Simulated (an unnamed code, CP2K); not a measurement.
# One structure in several programs: V₂GeC (P1, 8 atoms in the cell)

Self-consistent single point, at a second geometry (atoms moved at random). First geometry:

```
V2GeC
1.0
    3.00529     0.00000     0.00000
   -1.50265     2.60266     0.00000
    0.00000     0.00000    12.02357
V Ge C
4 2 2
Direct
  0.66667   0.33333   0.58915
  0.33333   0.66667   0.41085
  0.33333   0.66667   0.08915
  0.66667   0.33333   0.91085
  0.66667   0.33333   0.25000
  0.33333   0.66667   0.75000
  0.00000   0.00000   0.50000
  0.00000   0.00000   0.00000
```

Second geometry:
```
CELL_PARAMETERS angstrom
      3.00529     0.00000     0.00000
     -1.50265     2.60266     0.00000
      0.00000     0.00000    12.02357
ATOMIC_POSITIONS crystal
  V  0.68512 0.33960 0.59156
  V  0.33712 0.67355 0.40990
  V  0.30138 0.64598 0.08661
  V  0.68446 0.35141 0.90791
  Ge 0.67732 0.35074 0.24910
  Ge 0.33948 0.67028 0.74842
  C  0.98442 0.98764 0.50065
  C  0.99071 0.98081 0.00585
```

Shared settings, as the unnamed code writes them: kpoints.mp_grid.grid = 9 9 2; scf.occupations.method = fermi_dirac; scf.occupations.width = 0.05 eV. Potentials and cutoffs stand in the table.

| code | model | ΔF from the first geometry (meV/atom) | pressure (GPa) | largest force (eV/Å) | cutoff |
|---|---|---|---|---|---|
| unnamed code | LDA (PW92), PAW files made with PBE | 29.5 | -9.65 | 1.793 | default |
| CP2K | LDA (Pade form), GPW, DZVP-MOLOPT-SR-GTH basis, GTH-PADE potentials (GTH_POTENTIALS) | 29.2 | -9.11 | 1.803 | grid 600 Ry |

Size of the force on each atom (eV/Å): Sizes of forces hide their directions.

| code | V1 | V2 | V3 | V4 | Ge5 | Ge6 | C7 | C8 |
|---|---|---|---|---|---|---|---|---|
| unnamed code | 1.104 | 0.802 | 0.983 | 1.328 | 0.300 | 0.266 | 1.097 | 1.793 |
| CP2K | 1.062 | 0.762 | 1.007 | 1.291 | 0.299 | 0.262 | 1.096 | 1.803 |

On the unnamed code's run: spin polarisation is off.

The spread over the programs that give each value: ΔF from the first geometry within 0.3 meV/atom; pressure within 0.54 GPa; largest force within 0.010 eV/Å.

CP2K uses small atom-centred bases, whose incompleteness enters pressures, forces and empty levels differently from a plane-wave cutoff. The unnamed code's pressure is given at a fixed set of plane waves, as the other plane-wave codes print theirs; with its correction for the finite basis it is -9.42 GPa (the shift of 0.23 GPa shows how far the cutoff is from converged).

The starting cell comes from a database of computed structures (which also holds hypothetical and non-ambient phases and stackings), without a prior relaxation at this level. For this run, on top of that: atoms moved at random.

Keys are those of the unnamed code.
